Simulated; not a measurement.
System: interstitial Cl in fcc Ir (neutral cell). Method: PBE, PAW (plane waves to 420 eV).

The input:

Input:
```yaml
crystal:
  lattice:
    - [7.74196598, 0.0, 0.0]
    - [0.0, 7.74196598, 0.0]
    - [0.0, 0.0, 7.74196598]
  atoms:
    - { symbol: Ir, position: [-0.0209581, -0.0126313, -0.0525488] }
    - { symbol: Ir, position: [0.0014583, -0.0036748, 0.5109767] }
    - { symbol: Ir, position: [-0.0009752, 0.4962638, 0.0071861] }
    - { symbol: Ir, position: [0.0013646, 0.516005, 0.4960257] }
    - { symbol: Ir, position: [0.4987952, -0.0003953, 0.005376] }
    - { symbol: Ir, position: [0.5025138, 0.0051571, 0.4970998] }
    - { symbol: Ir, position: [0.5164264, 0.515873, -0.0019451] }
    - { symbol: Ir, position: [0.499636, 0.4996962, 0.4979631] }
    - { symbol: Ir, position: [-0.0460989, 0.2577748, 0.2935703] }
    - { symbol: Ir, position: [0.0023166, 0.2581538, 0.7426104] }
    - { symbol: Ir, position: [-0.0039678, 0.753426, 0.2456005] }
    - { symbol: Ir, position: [-0.0009391, 0.7293263, 0.75108] }
    - { symbol: Ir, position: [0.5042159, 0.2506159, 0.2495274] }
    - { symbol: Ir, position: [0.5002816, 0.2481007, 0.7487635] }
    - { symbol: Ir, position: [0.5171211, 0.7417867, 0.252191] }
    - { symbol: Ir, position: [0.4995574, 0.7497593, 0.7505998] }
    - { symbol: Ir, position: [0.2777958, -0.0455717, 0.2718434] }
    - { symbol: Ir, position: [0.2566468, 0.006523, 0.7504596] }
    - { symbol: Ir, position: [0.2506803, 0.5118813, 0.2542157] }
    - { symbol: Ir, position: [0.2496604, 0.4964009, 0.7334718] }
    - { symbol: Ir, position: [0.7507166, 0.0025066, 0.248606] }
    - { symbol: Ir, position: [0.7307416, -0.0022591, 0.7422879] }
    - { symbol: Ir, position: [0.748183, 0.5001772, 0.2457406] }
    - { symbol: Ir, position: [0.7503412, 0.4988091, 0.7504264] }
    - { symbol: Ir, position: [0.280055, 0.3021104, -0.0136021] }
    - { symbol: Ir, position: [0.2511485, 0.2455445, 0.4933061] }
    - { symbol: Ir, position: [0.2482411, 0.7431535, -0.0075523] }
    - { symbol: Ir, position: [0.2504102, 0.7508089, 0.5198053] }
    - { symbol: Ir, position: [0.7498266, 0.2468735, -0.0028604] }
    - { symbol: Ir, position: [0.7385013, 0.250788, 0.5150331] }
    - { symbol: Ir, position: [0.7519778, 0.7537426, 0.0036223] }
    - { symbol: Ir, position: [0.7527076, 0.7527273, 0.5002148] }
    - { symbol: Cl, position: [0.1255853, 0.1261679, 0.1170854] }
  symmetry: { detect: false }
basis:
  ecutwfc: 420
  ecutrho_ratio: 4
  xc_grid: 2
kpoints:
  mp_grid: { grid: [2, 2, 2], shift: [0.5, 0.5, 0.5] }
hamiltonian:
  xc: pbe
  dispersion: none
  pseudopotentials: { kind: paw }
scf:
  occupations: { method: fermi_dirac, width: 0.1 }
  n_extra_bands: 41
  lower_state_search: "off"
relax:
  f_tol: 0.025
  max_steps: 70
  adjacent_minimum: "off"
  escape_saddle: false
output:
  forces: true
```

Output (shortened: later set-up and iteration lines, positions, band rows cut):

```
Relaxation: its limit of steps is 70 (relax.max_steps)
WARN dft: RAYON_NUM_THREADS=4 ignored (pool sized by the plan → 4); use --threads N
Pseudopotentials: kind: paw
Pseudopotential: Ir, paw, valence charge 17
Pseudopotential: Cl, paw, valence charge 7
Functional definition: PBE
Crystal: 33 atoms, lattice volume = 464.038 Å³
Basis set: ecut = 420 eV, 9045 PW (Γ), exchange–correlation on 108×108×108 points (8 copies of the dense FFT grid, shifted against one another)
Bands: 317, of which v1, the nominal top of the filled ones, is band 276 counted from 1 (275 counted from 0)
Symmetry: 1 space group operations
k-points: 4 of 8 (time reversal used)
Initial density: superposition of atomic densities (neutral atoms: chi_scale 0, normalization atom), corrected by the library's trained network
Initial wavefunctions: pseudopotential atomic-orbital guess
Eigensolver: davidson
Functional: x = pbe(κ = 0.804, μ = 0.2195149727645171), c = pbe(β = 0.06672455060314922)
SCF iter   1: F=—  HF=-382998.986769 eV  |F-HF|=—  |Δ(HF+E_count)|=         —  Δρ=9.41e-3  dr2=6.04e-1  ethr=1.77e-3  ⟨swp⟩=5.5  Hψ=4188  notcnv=0  defer=4
all-band conjugate gradients solve this SCF's bands
preconditioner: auto → Kerker (q_TF=auto, 2.808 Å⁻¹)
SCF iter   2: F=—  HF=-382998.980831 eV  |F-HF|=—  |Δ(HF+E_count)|=   5.94e-3  Δρ=5.07e-3  dr2=2.32e-1  ethr=1.10e-4  ⟨swp⟩=1.0  Hψ=1472  notcnv=0  defer=4
SCF iter   3: F=—  HF=-382998.973740 eV  |F-HF|=—  |Δ(HF+E_count)|=   7.09e-3  Δρ=6.82e-4  dr2=9.81e-3  ethr=4.22e-5  ⟨swp⟩=1.0  Hψ=1260  notcnv=0  defer=4
SCF iter   4: F=—  HF=-382998.974376 eV  |F-HF|=—  |Δ(HF+E_count)|=   6.36e-4  Δρ=2.15e-4  dr2=7.88e-4  ethr=1.78e-6  ⟨swp⟩=2.8  Hψ=1812  notcnv=0  defer=4
iter 5 did not close the SCF: its close was put off for the readings that it lacked (scf_convergence_deferred on its scf_iter line)
SCF iter   5: F=-382998.974313 eV  HF=-382998.974319 eV  |F-HF|=5.83e-6  |Δ(HF+E_count)|=   5.70e-5  Δρ=5.69e-5  dr2=1.48e-5  ethr=1.43e-7  ⟨swp⟩=2.0  Hψ=1314  notcnv=0  defer=4
SCF iter   6: F=-382998.974318 eV  HF=-382998.974319 eV  |F-HF|=5.52e-7  |Δ(HF+E_count)|=   3.07e-7  Δρ=1.31e-5  dr2=1.15e-6  ethr=2.68e-9  ⟨swp⟩=2.0  Hψ=3381  notcnv=0
SCF 1 converged in 6 iterations: F = -382998.974318 eV  dr2 = 1.15e-6
relax step   1: F+E_penalty+E_count = -382998.97431808 eV  Δ(F+E_penalty+E_count) = +0.000e0 eV  max|allowed force component| = 3.655e0 eV/Å  Δτ_max = 0.0000 Å  (6 SCF iters, dr2 threshold 1.56e-5 eV, accepted)
density extrapolation: transplant  |δρ|_rms = 3.975e-2 e/Å³  SAD shift = 2.195e-1 e/Å³
SCF 2 converged in 6 iterations: F = -383000.044185 eV  dr2 = 5.29e-7
relax step   2: F+E_penalty+E_count = -383000.04418469 eV  Δ(F+E_penalty+E_count) = -1.070e0 eV  max|allowed force component| = 7.713e-1 eV/Å  Δτ_max = 0.1974 Å  (6 SCF iters, dr2 threshold 1.00e-4 eV, accepted)
density extrapolation: transplant  |δρ|_rms = 3.996e-2 e/Å³  SAD shift = 1.652e-1 e/Å³
SCF 3 converged in 6 iterations: F = -383000.284307 eV  dr2 = 5.77e-7
relax step   3: F+E_penalty+E_count = -383000.28430670 eV  Δ(F+E_penalty+E_count) = -2.401e-1 eV  max|allowed force component| = 4.299e-2 eV/Å  Δτ_max = 0.1121 Å  (6 SCF iters, dr2 threshold 3.72e-5 eV, accepted)
density extrapolation: transplant  |δρ|_rms = 3.992e-2 e/Å³  SAD shift = 7.800e-3 e/Å³
SCF 4 converged in 6 iterations: F = -383000.285128 eV  dr2 = 1.29e-9
relax step   4: F+E_penalty+E_count = -383000.28512824 eV  Δ(F+E_penalty+E_count) = -8.215e-4 eV  max|allowed force component| = 9.414e-3 eV/Å  Δτ_max = 0.0038 Å  (6 SCF iters, accepted)
SCF converged after 6 iterations
Free energy (F): -383000.285128 eV
Harris-Foulkes:  -383000.285128 eV  (|F-HF|=1.11e-9)
Internal energy: -382998.858744 eV  (E = F + TS)
E sigma→0 (E₀):  -382999.571936 eV
Entropy (-TS):   -1.426384 eV (-43.224 meV/atom)
Fermi energy:    25.613045 eV
--- Per-component energies (eV) ---
  E_band       = -2660.243611
  E_kinetic    = 20157.677563
  E_local      = -34940.703571  (includes V_loc(G=0)·N_el)
  E_nonlocal   = 2361.158852
  E_hartree    = 13468.687470
  E_xc         = -8699.802255
  E_vxc        = -9749.336891  (∫ρ·V_xc dr)
  E_paw        = -295815.942488  (= ΣΔE_a)
  E_vpaw       = -7426.416812  (= ΣTr[D̂ρ^β])
  E_aug_tail   = 0.001939  (compensation charges beyond the density's cutoff)
  E_ewald      = -79529.936254
  E_smearing   = -1.426384  (= −TS)
  E_closure    = 0.000000  (closes the sum)
  Σ components = -383000.285128   (vs F -383000.285128, Δ=0.00e0)
  [band-id]    e_kinetic+e_local+e_nonlocal+2·e_hartree+e_vxc+e_vpaw+e_augmentation_tail = -2660.243979   (vs E_band -2660.243611, Δ=-3.68e-4)
--- Forces (eV/Å), atoms counted from 1 ---
  atom   1  Ir    -0.00725401    -0.00941439    -0.00823278
  atom   2  Ir     0.00244501     0.00285642    -0.00603460
  atom   3  Ir     0.00105264    -0.00765092     0.00079350
  atom   4  Ir     0.00122718     0.00046147     0.00207765
  atom   5  Ir    -0.00703350     0.00181584     0.00008441
  atom   6  Ir     0.00041399     0.00311217     0.00139818
  atom   7  Ir     0.00252585     0.00270793     0.00171014
  atom   8  Ir    -0.00076821     0.00096747    -0.00071876
  atom   9  Ir    -0.00796691     0.00585868     0.00640166
  atom  10  Ir     0.00220453    -0.00068209     0.00789333
  atom  11  Ir     0.00019528     0.00704061    -0.00128638
  atom  12  Ir     0.00050404    -0.00091566    -0.00057062
  atom  13  Ir    -0.00542101    -0.00098729    -0.00042451
  atom  14  Ir     0.00177735    -0.00052527    -0.00247921
  atom  15  Ir     0.00123155    -0.00335471    -0.00214982
  atom  16  Ir    -0.00141539     0.00133631     0.00031700
  atom  17  Ir     0.00606995    -0.00752434     0.00719311
  atom  18  Ir    -0.00069106     0.00054432     0.00730307
  atom  19  Ir    -0.00213442    -0.00600171     0.00031454
  atom  20  Ir    -0.00050395     0.00121810    -0.00108490
  atom  21  Ir     0.00623875     0.00267451    -0.00214406
  atom  22  Ir    -0.00046954     0.00280639    -0.00261308
  atom  23  Ir     0.00014508     0.00142306    -0.00063181
  atom  24  Ir     0.00107443    -0.00066595     0.00061557
  atom  25  Ir     0.00645810     0.00587003    -0.00927948
  atom  26  Ir     0.00037965    -0.00025711    -0.00615528
  atom  27  Ir    -0.00170720     0.00536312     0.00052056
  atom  28  Ir    -0.00142477    -0.00344115     0.00207354
  atom  29  Ir     0.00696292    -0.00224198     0.00294003
  atom  30  Ir    -0.00239857    -0.00191417     0.00227785
  atom  31  Ir    -0.00158488    -0.00161106     0.00182352
  atom  32  Ir     0.00117269     0.00051042    -0.00142270
  atom  33  Cl    -0.00129311     0.00061501    -0.00051034
  max |Σ_I F_I| component: 1.25e-5 eV/Å
--- Band table ---
  band table: none
--- Relaxed structure (4 steps of the walk, 4 accepted, 0 SCFs on fresh bases) ---
  F+E_penalty+E_count = -383000.28512824 eV   max|allowed force component| = 9.414e-3 eV/Å
```
